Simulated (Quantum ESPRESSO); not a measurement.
Worked example: self-consistent single point of TiS (P6_3/mmc, 4 atoms in the cell) in Quantum ESPRESSO.

Method of the run: LDA (PZ), GBRV 1.5 ultrasoft (LDA) pseudopotentials (plane waves; Quantum ESPRESSO).

```xyz
4
Lattice="3.2802 0.0000 0.0000 -1.6401 2.8407 0.0000 0.0000 0.0000 6.4213" Properties=species:S:1:pos:R:3 pbc="T T T"
Ti     0.0000     1.8938     1.6053
Ti     1.6401     0.9469     4.8160
S      0.0000     0.0000     0.0000
S      0.0000     0.0000     3.2106
```

Reference input (self-consistent single point, DFT, LDA (PZ), plane waves, GBRV 1.5 ultrasoft (LDA) pseudopotentials): ecutwfc = 50 Ry; ecutrho = 400 Ry; occupations = smearing; smearing = fermi-dirac; degauss = 0.0073499 Ry; potentials = {Ti: ti_lda_v1.4.uspp.F.UPF, S: s_lda_v1.4.uspp.F.UPF}; K_POINTS = automatic 9 9 4 0 0 0; conv_thr = 1e-11 Ry; mixing_beta = 0.3. This run's input differs from it in these lines:

```diff
@@ -23,2 +23,3 @@
    mixing_beta = 0.3
+   tqr = .true.
 /
```

Output, abridged:

```
     Self-consistent Calculation

     iteration #  1     ecut=    50.00 Ry     beta= 0.30

     Threshold (ethr) on eigenvalues was too large:
     Diagonalizing with lowered threshold

     negative rho (up, down):  2.021E-03 0.000E+00

     total energy              =    -287.02239654 Ry
     estimated scf accuracy    <       0.37493944 Ry

     iteration #  2     ecut=    50.00 Ry     beta= 0.30

     negative rho (up, down):  1.725E-03 0.000E+00

     total energy              =    -287.06039201 Ry
     estimated scf accuracy    <       0.03602222 Ry

     iteration #  3     ecut=    50.00 Ry     beta= 0.30

     negative rho (up, down):  1.125E-03 0.000E+00

     total energy              =    -287.05656679 Ry
     estimated scf accuracy    <       0.03158284 Ry

   [... 29 blocks of this kind left out ...]

     iteration # 33     ecut=    50.00 Ry     beta= 0.30

     negative rho (up, down):  9.587E-04 0.000E+00

     total energy              =    -287.07310593 Ry
     estimated scf accuracy    <          1.9E-11 Ry

     iteration # 34     ecut=    50.00 Ry     beta= 0.30

     negative rho (up, down):  9.587E-04 0.000E+00
     End of self-consistent calculation

     the Fermi energy is    13.6753 ev

!    total energy              =    -287.07310593 Ry
     estimated scf accuracy    <          1.4E-12 Ry
     smearing contrib. (-TS)   =      -0.00748865 Ry
     internal energy E=F+TS    =    -287.06561727 Ry

     convergence has been achieved in  34 iterations

     negative rho (up, down):  9.587E-04 0.000E+00

     Forces acting on atoms (cartesian axes, Ry/au):

     atom    1 type  1   force =     0.00000000   -0.00000000    0.00000000
   [... zero for the other atoms too ...]

     Total force =     0.000000     Total SCF correction =     0.000000

     negative rho (up, down):  9.587E-04 0.000E+00
          total   stress  (Ry/bohr**3)                   (kbar)     P=      -65.77
  -0.00034646  -0.00000000   0.00000000          -50.97       -0.00        0.00
  -0.00000000  -0.00034646   0.00000000           -0.00      -50.97        0.00
   0.00000000   0.00000000  -0.00064839            0.00        0.00      -95.38

   JOB DONE.
```

The run converged in 34 iterations. Against the reference run the free energy is nearly the same (within 1 meV/atom) and the pressure goes from -6.27 to -6.58 GPa. This shift is a numerical error, not physics: `tqr` treats the augmentation charges on the real-space grid, and the run warned that their integrals there were too different from the target values.

The starting cell comes from a database of published, mostly measured structures (it also holds non-ambient and calculated ones), without a prior relaxation at this level. Its sites are those of the anti-NiAs type (Ti in trigonal prisms of S, S in octahedra of Ti), whereas TiS is usually described as NiAs type, with the two swapped. Spin polarisation is off, so a magnetic state, if there is one, cannot be reached. With a pressure of about -7 GPa the cell is away from its equilibrium volume at this level.

Cost on one core of a shared machine: roughly 70 s.
